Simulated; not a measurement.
System: Al vacancy in TiAl (P4/mmm) (neutral cell). The step: Ti moves across to the other sublattice, leaving an antisite beside a new vacancy; the atom moves 2.75 Å along (-0.48, -0.48, -0.49) of the unit cell; from a vacant Al site with 12 nearest neighbours to a vacant Ti site with 12 nearest neighbours, Ti on the Al site 2.85 Å away; the moving atom starts with neighbours 4 Al at 2.84, Al at 2.85, 2 Al at 2.87; 2 Ti at 2.82, 2 Ti at 2.84 Å and ends with 2 Al at 2.82, 2 Al at 2.88; 4 Ti at 2.82, Ti at 2.87, 2 Ti at 2.89 Å. DFT values are from the program (plane-wave PAW, 420 eV unless said) in a cell of 36 host sites, spin-restricted, static, with no finite-size correction. Forms of the defect that were not tried may lie lower. For the PBE band: the saddle point's order was not checked, and it lies on a symmetry element of the cell, where a band can be held.

```
Level                                                                           Forward barrier (eV)  Cost of the band or of the saddle's single point
------------------------------------------------------------------------------  --------------------  ------------------------------------------------
CHGNet universal potential (has no charge state), its own band                                  0.60                                                 -
PBE, a 2×2×2 k-point mesh shifted by half a step, band relaxed                                  1.00                    around 14 core-minutes (rough)
PBE, a 4×4×4 k-point mesh shifted by half a step, same geometries                               0.85                            roughly 3 core-minutes
r2SCAN at 500 eV, a 2×2×2 k-point mesh shifted by half a step, same geometries                   ___                     very roughly 110 core-seconds
```

Task: Complete the blanks.

Result: 
- r2SCAN at 500 eV, a 2×2×2 k-point mesh shifted by half a step, same geometries, Forward barrier (eV): 1.16

The program is an electronic-structure code.
